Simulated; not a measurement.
## MgO: x(Ca) = 0.5, 8 atoms, I4_1/amd

The reference is MgO in the rock salt structure (space group Fm-3m, No. 225; a = 4.214 Å).

The other end (x = 1) is CaO in the rock salt structure (space group Fm-3m, No. 225): 13.54 Å³/atom, gap 3.54 eV.

It is then changed as follows: a fraction x = 0.5 of the Mg sites is given to Ca, ordered in a cell of 8 atoms (starting symmetry I4_1/amd) and fully relaxed.

Level of theory: PBEsol (plane waves to 420 eV, PAW, without spin-orbit coupling). Γ-centred 10×10×10 mesh, Fermi–Dirac width 0.05 eV, for the changed cell.

- Volume per atom = 11.59 Å³ (base 9.35 Å³)
- Density = 3.45 g/cm³ (base 3.58 g/cm³)
- Shortest interatomic distance = 2.077 Å (base 2.107 Å)
- Band gap = 4.12 eV (base 4.62 eV)
- Gap character (in this cell's own zone, which can be folded) = direct at Γ (base direct at Γ)
- Electron mass = 0.34 mₑ along c, 0.36 mₑ across (at Γ) (base 0.34 mₑ (at Γ))
- Valence-band top at Γ (three highest levels, from the VBM) = 0.00, 0.00, -0.19 eV (base 0.00, 0.00, 0.00 eV)
- Mixing energy = +95 meV/atom
- Deviation of the volume from the linear (Vegard-type) interpolation = +1.3 %
- Bowing parameter b of this ordering, from Eg = [1−x] Eg[0] + x Eg[1] − b x [1−x] = -0.1 eV
- Mean first-shell distances = Mg–O 2.220 Å (end compound 2.107 Å), Ca–O 2.312 Å (end compound 2.384 Å)

Final structure:

```xyz
8
Lattice="-2.2872 2.2872 4.4317 2.2872 -2.2872 4.4317 2.2872 2.2872 -4.4317" Properties=species:S:1:pos:R:3 pbc="T T T"
O      0.0000     0.0000     6.7862
O      0.0000     0.0000     2.0772
O      0.0000     2.2872     4.2930
O      0.0000     2.2872     0.1387
Ca     0.0000     0.0000     4.4317
Mg     0.0000     0.0000     0.0000
Mg     0.0000     2.2872     2.2159
Ca     2.2872     0.0000     2.2159
```

Cost of the whole job for the changed cell (relaxation, final SCF and bands): roughly 2.6 core-minutes.

These are small ordered cells, not random alloys; other orderings at the same x differ. Effective masses come from finite differences of ±0.01 Å⁻¹. Stability against distortions was not tested. Labels are those of the standard path for the cell's own space group.

The program is a code for electronic structure.
